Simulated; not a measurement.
Consider MoS$_{2}$ in the 3R-MoS2 type structure (space group R3m, No. 160; layered, stacked along the Cartesian z axis).

```
MoS2
1.0
    1.55787     0.89944     5.78587
   -1.55787     0.89944     5.78587
    0.00000    -1.79888     5.78587
Mo S
1 2
Direct
  0.00004   0.00004   0.00004
  0.75646   0.75646   0.75646
  0.57680   0.57680   0.57680
```

Cartesian axes are those of the cell as printed.

Calculations: PBEsol-D3(BJ) (PAW; 420 eV plane waves; without spin-orbit coupling), earlier PAW set.

Strains are applied to the cell and any free atomic positions relax; under biaxial strain the out-of-plane vector relaxes too.

One change was made to it. Results:

| quantity | base | after |
|---|---|---|
| band gap | 0.50 eV | 0.61 eV |
| energy relative to the base (free energy F) | 0 meV/atom | +38 meV/atom |
| shortest interatomic distance | 2.380 Å | 2.360 Å |
| hole mass | 1.1 mₑ along k, 0.46 mₑ across (at T) | 0.85 mₑ along k, 0.79 mₑ across (at T) |

Task: Name the change that was made.
(A) uniaxial strain ε_zz = −0.23 %
(B) biaxial strain −3.39 %, plane normal [001], relaxed out of plane
(C) isotropic strain −4.11 %

Result: B, biaxial strain −3.39 %, plane normal [001], relaxed out of plane. For comparison, the band gap in the other runs: isotropic strain −4.11 % gives 0.05 eV; uniaxial strain ε_zz = −0.23 % gives 0.49 eV.

Masses are band curvatures over ±0.01 Å⁻¹ around the edge. Along k means along the line from Γ to the band edge. No phonon test of stability was made. The zero or small gap of MoS2 under isotropic strain −4.11 % can change with the level of theory.
